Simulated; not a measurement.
The parent structure is Hf₃N₄ (space group I-43d, No. 220; a = 6.651 Å). Axes: x, y, z lie along the cube axes.

The values are results of PBEsol, no spin-orbit coupling, not measurements.

Strains are applied to the cell and any free atomic positions relax.

One change was made to it. Results:

The largest internal atomic displacement comes out as 0.037 Å; the energy grows by 6.6 meV/atom.

**Question.** Which of these changes matches the shifts?
A. strain tensor (xx, yy, zz, yz, xz, xy) = (+0.59, −1.61, −0.82, −1.28, −0.06, +1.00) %
B. uniaxial strain ε_xx = +1.44 %
C. isotropic strain −3.08 %
D. tensor shear ε_xy = +1.88 %

**Answer.** D, tensor shear ε_xy = +1.88 %. For comparison, the energy relative to the base in the other runs: isotropic strain −3.08 % gives +82 meV/atom; uniaxial strain ε_xx = +1.44 % gives +3.0 meV/atom; strain tensor (xx, yy, zz, yz, xz, xy) = (+0.59, −1.61, −0.82, −1.28, −0.06, +1.00) % gives +12 meV/atom.

No phonon test of stability was made.
